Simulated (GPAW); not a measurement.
**A short convergence ladder for Cs2O (R-3m, 3 atoms in the cell)**

```yaml
crystal:
  lattice:
    - [2.09267, 1.20820, 6.67790]
    - [-2.09267, 1.20820, 6.67790]
    - [0.00000, -2.41641, 6.67790]
  atoms:
    - { symbol: Cs, position: [0.25788, 0.25788, 0.25788] }
    - { symbol: Cs, position: [0.74212, 0.74212, 0.74212] }
    - { symbol: O, position: [0.00000, 0.00000, 0.00000] }
```

Base method: LDA (Perdew-Wang 92), GPAW PAW datasets LDA (gpaw-data 1.0.1) (plane waves; GPAW).

Base settings: mode = pw; ecut = 900 eV; xc = LDA; kpts = 3 3 3; mesh shift (steps) = 0 0 0; occupations.name = fixed-uniform; nbands = -4; convergence.density = 1e-05 e/electron; convergence.energy = 1e-05 eV/electron; convergence.bands = -2.

Core times come from one kind of shared machine, to one figure; runs under 30 s give none.

**The force threshold of a relaxation**

On Cs2O (R3m, 3 atoms in the cell): one atom moved by 0.15 angstrom.

In this ladder: occupations.name = fermi-dirac; occupations.width = 0 eV; optimizer = LBFGS.

The mesh stays at the base's, so the ladder's end is converged at best in this setting alone.

Only quantities that move along the ladder and can be compared are tabulated; the gap is left out on so coarse a mesh.

```csv
fmax,largest force left (eV/Å),relaxation steps,core time / last (rough)
0.2 eV/Å,0.0325,2,0.7
0.1 eV/Å,0.0325,2,0.6
0.05 eV/Å,0.0325,2,0.5
0.03 eV/Å,0.0278,3,0.6
0.02 eV/Å,0.0159,4,0.7
0.01 eV/Å,0.0063,5,0.6
0.005 eV/Å,0.0010,6,0.8
0.002 eV/Å,0.0010,6,0.9
0.001 eV/Å,0.0010,6,1
```

Coarsest fmax that holds the largest force left within 0.02 eV/Å of the last step, with all finer ones: 0.02 eV/Å; the step before is off by 0.027 eV/Å.

On the base run: the starting cell comes from a database of computed structures (which also holds hypothetical and non-ambient phases and stackings), without a prior relaxation at this level. Its lattice was rescaled by up to half a per cent.
